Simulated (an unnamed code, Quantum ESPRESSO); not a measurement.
## FeCo (Pm-3m, 2 atoms in the cell) computed with different codes at matched settings

Relaxation of cell and atoms.

```
FeCo
1.0
    2.83903     0.00000     0.00000
    0.00000     2.83903     0.00000
    0.00000     0.00000     2.83903
Fe Co
1 1
Direct
  0.00000   0.00000   0.00000
  0.50000   0.50000   0.50000
```
Moments meant for the start (each program seeds them in its own way; μB, in the order of the atoms Fe Co): 4.0 3.0.

Shared settings, as the unnamed code writes them: kpoints.mp_grid.grid = 15 15 15; scf.occupations.method = gaussian; scf.occupations.width = 0.2 eV. Potentials and cutoffs stand in the table.

| code | model | final volume (Å³/atom) | size of the net moment (μB/atom) | cutoff |
|---|---|---|---|---|
| Quantum ESPRESSO | PBE, PSlibrary ultrasoft (PBE) pseudopotentials | 11.49 | 2.27 | 55 Ry |
| unnamed code | PBE, default PAW files | 11.51 | 2.26 | 420 eV |

On the unnamed code's run: the magnetic order is the one reached from the typed start; others were not searched systematically.

The spread over the programs that give each value: final volume within 0.02 Å³/atom; size of the net moment within 0.01 μB/atom.

The programs treat the finite-basis stress differently while the cell relaxes: the unnamed code adds an estimate of it.

The starting cell comes from a database of computed structures (which also holds hypothetical and non-ambient phases and stackings), without a prior relaxation at this level.

Keys are those of the unnamed code.
